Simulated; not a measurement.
Consider the energy of cell A over Sn (grey tin) and Ge (diamond). Reaction: 2 Sn (grey tin) + 6 Ge (diamond) → cell A. The sign is products less reactants. The value is per atom of the right-hand side.

Cell A: a periodic stack of composition Sn2Ge6, 5.41 g/cm³, strained in plane, with a, b and their angle held at those of Ge (diamond, Fd-3m); spin state with PBE: run without spin, k-point mesh 12×12×4.
```
SnGe3
1.0
    4.07385     0.00000     0.00000
    0.00000     4.07385     0.00000
    0.00000     0.00000    12.45929
Ge Sn
6 2
Cartesian
  0.00000   0.00000   0.01445
  2.03693   0.00000   1.45707
  2.03693   2.03693   2.90565
  0.00000   2.03693   4.35137
  0.00000   0.00000   5.79995
  2.03693   0.00000   7.24257
  2.03693   2.03693   8.89642
  0.00000   2.03693  10.81989
```

Reference: Sn (grey tin, Fd-3m), 2 atoms in the cell, k-point mesh 16×16×16 on the run's own vectors. Conventional cell: a = b = c = 6.6586 Å, α = β = γ = 90.00°.

Reference: Ge (diamond, Fd-3m), 2 atoms in the cell, a perfect crystal on lattice vectors that match the other cells', k-point mesh 12×12×16 on the run's own vectors.

All numbers come from an electronic-structure code, plane waves with PAW, the program's default PAW set, cutoff 420 eV, 500 eV for r2SCAN. The structures are at rest with PBE, within the held lattices; other levels are single points on them. Neutral cells; Fermi-Dirac smearing of at most 0.10 eV in the solids, energies taken to zero width. The lattices are those relaxed with PBE or held as stated, so at other levels the solids can be strained, which adds to the spread. A dispersion term (D3(BJ), or D4 for r2SCAN) was computed beside these levels and is taken off wherever the name lacks it. Nuclei at rest; no vibrational terms. Cells are local rest points, mostly with their start's symmetry. The runs are scalar-relativistic, without spin-orbit coupling. Values are for these cell sizes. Cell A has symmetry Pmma and got no random move, so less symmetric positions, which may lie lower, weren't tried.

Question: Predict the value from PBE.

Answer: 72 meV/atom, for 2 Sn (grey tin) + 6 Ge (diamond) → cell A.

Question: What do the other levels give, and how wide is the spread?

Answer: 
```json
[
 {"Level": "r2SCAN", "value (meV/atom)": "70", "less PBE": "-2"}
]
```

The levels span only 2 meV/atom, too little to tell them apart.
